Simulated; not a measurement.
A periodic model of amorphous Al32O48:

```xyz
80
Lattice="9.8513 0.0000 0.0000 0.0000 9.8513 0.0000 0.0000 0.0000 9.8513" Properties=species:S:1:pos:R:3 pbc="T T T"
Al     8.9880     7.3111     6.8809
Al     1.9921     7.3337     7.5904
Al     9.7000     1.6002     7.6768
Al     4.8656     3.1637     4.7326
Al     7.7887     2.0926     5.1459
Al     8.4134     8.8125     0.1194
Al     0.4879     3.8072     2.3204
Al     7.1761     3.2428     2.2930
Al     1.2197     3.7469     9.1509
Al     5.2785     5.5940     3.7357
Al     3.4840     2.2560     9.1106
Al     3.3248     9.0463     0.0518
Al     3.3990     0.2172     4.0820
Al     0.5953     0.9491     0.7894
Al     5.4241     8.2932     1.8831
Al     8.5384     4.4896     7.0311
Al     9.1280     5.1252     4.4159
Al     1.4188     9.4430     5.6423
Al     7.3472     9.4780     7.1038
Al     0.6094     6.4595     0.6813
Al     7.5872     0.4446     2.3056
Al     6.0354     6.6853     6.9624
Al     2.2046     5.0560     5.0734
Al     5.8084     2.4643     7.2984
Al     4.2644     9.5222     7.2015
Al     7.7160     5.9562     1.8915
Al     3.6512     4.7963     7.3484
Al     5.9520     1.0437     9.8092
Al     2.6663     2.1244     6.1486
Al     7.1580     7.6960     4.3063
Al     2.0554     8.5290     2.4296
Al     6.1720     4.4417     9.1044
O      8.4155     1.0808     6.4925
O      0.7706     8.1590     6.5759
O      1.6173     9.5215     3.8818
O      7.9723     8.3575     5.7280
O      4.1819     0.7606     0.0881
O      3.9038     8.9791     2.8421
O      6.6619     9.2645     0.6772
O      2.2353     3.7803     6.2711
O      3.2932     9.3879     5.7084
O      7.6708     6.0929     7.3992
O      4.3034     7.7902     0.6455
O      5.9182     6.5559     5.1234
O      0.9512     4.6675     3.8524
O      3.8234     1.4911     7.3953
O      9.6762     5.7681     6.0576
O      2.9371     4.0484     8.7903
O      6.0622     1.9301     5.5247
O      8.3576     3.7614     5.3667
O      7.1536     3.6027     7.8341
O      3.0449     8.6629     8.1901
O      8.6077     4.3394     2.6123
O      1.0477     6.6462     8.8497
O      6.6303     9.0344     3.2297
O      2.8363     6.1996     6.4893
O      9.0932     9.6747     1.5936
O      6.8790     4.6388     0.8697
O      9.3639     0.7342     9.1766
O      7.8970     1.8098     3.4386
O      8.6982     7.0104     0.7886
O      1.8396     9.4549     0.9280
O      3.5125     1.9389     4.5066
O      5.6941     8.4672     7.0563
O      8.3037     6.5245     3.6165
O      1.7200     2.0208     9.4333
O      3.7531     4.8594     4.1858
O      0.7273     4.6472     0.7545
O      6.3013     0.8266     8.0512
O      5.1298     5.6473     8.1378
O      5.2163     2.8768     9.1566
O      0.7140     2.1580     2.0536
O      1.1903     1.1655     6.4430
O      4.7795     3.7522     6.4268
O      9.7832     3.4328     7.9406
O      6.0063     6.6282     2.4695
O      6.7691     1.8193     1.3145
O      8.3273     8.4548     8.2197
O      1.4592     6.9742     2.1077
O      5.9463     3.9047     3.4755
```

The numbers are results of PBE, scalar-relativistic without spin-orbit coupling (plane waves to 420 eV, PAW), not measurements.

A CHGNet melt-quench gave the starting glass, which DFT then relaxed. O atoms were pushed apart under 1.9 Å during the dynamics, to hinder bonds among them. The hot cell started wider than the set density and was brought back towards it in steps. It is the lowest in DFT energy of 2 quenches. It is a model cell: composition and starting density were chosen by hand, and all elements were melted together. No dispersion term was used. Its density started from a set value of 2.79 and ended at 2.83 g/cm³. Cooling (nominally 83 K/ps over its main leg) ran many orders faster than in experiment, which tends to leave more defects and strain. Values belong to this one cell and scatter from quench to quench. The volume was free in the relaxation, at fixed shape. Stress components on the final sampling reach 0.9 GPa.

Cut-offs for bonds: Al-Al 2.66 Å, Al-O 2.28 Å, O-O 1.58 Å. Two cations that share two anions don't count as bonded, nor two that share one unless they lie closer than Al-Al 2.59 Å.

### Question
Give the coordination numbers, mean bond lengths and angles.

### Answer

```json
{
 "Mean coordination of Al by anions": "4.50 (17 with 4, 14 with 5, 1 with 6)",
 "Mean coordination of O": "3.00 (4 with 2, 40 with 3, 4 with 4)",
 "Mean Al-O bond": "1.843 Å (spread 0.089 Å, 144 counted)",
 "Bond angle at Al": "mean 107.3°, spread 22.1°",
 "Bond angle at O": "mean 115.6°, spread 16.5°"
}
```

### Question
List the pairs of like atoms that count as bonded by the rules above.

### Answer
There are none by these rules.
